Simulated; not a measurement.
Start from ZnS in the zinc blende structure (space group F-43m, No. 216; a = 5.389 Å). Axes: x, y, z lie along the cube axes.

All numbers come from an electronic-structure code, r2SCAN, PAW, cutoff 500 eV, no SOC.

Strains are applied to the cell and any free atomic positions relax; under biaxial strain the out-of-plane vector relaxes too.

One change was made to it. Results:

| quantity | base | after |
|---|---|---|
| electron mass | 0.19 mₑ (at Γ) | 0.17 to 0.22 mₑ, depending on direction (at Γ) |
| pressure (mean of the normal stresses, compression positive) | 0.00 GPa | 2.90 GPa |
| energy relative to the base (free energy F) | 0 meV/atom | +13 meV/atom |
| valley order (the lowest conduction-band minima on the path, energy above the VBM, named in the base's zone) | Γ 2.70 eV; X along ⟨100⟩ 3.71 eV; L along ⟨111⟩ 3.82 eV | Γ 2.73 eV; X along [100] 3.47 eV; L along [1-11] 3.68 eV; L along [111] 4.17 eV |

Task: What was done to the base?
(A) biaxial strain −2.50 %, plane normal [111], relaxed out of plane
(B) biaxial strain −2.08 %, plane normal [111], relaxed out of plane
(C) biaxial strain −0.42 %, plane normal [111], relaxed out of plane
(D) biaxial strain −1.67 %, plane normal [111], relaxed out of plane

Result: A, biaxial strain −2.50 %, plane normal [111], relaxed out of plane. For comparison, the valley order in the other runs: biaxial strain −2.08 %, plane normal [111], relaxed out of plane gives Γ 2.74 eV; X along [100] 3.52 eV; L along [1-11] 3.71 eV; L along [111] 4.11 eV; biaxial strain −0.42 %, plane normal [111], relaxed out of plane gives Γ 2.72 eV; X along [100] 3.68 eV; L along [1-11] 3.80 eV; L along [111] 3.88 eV; biaxial strain −1.67 %, plane normal [111], relaxed out of plane gives Γ 2.74 eV; X along [100] 3.56 eV; L along [1-11] 3.73 eV; L along [111] 4.05 eV.

The levels and masses belong to the bands next to the band gap. Masses are band curvatures over ±0.01 Å⁻¹ around the edge. Stability against distortions was not tested.
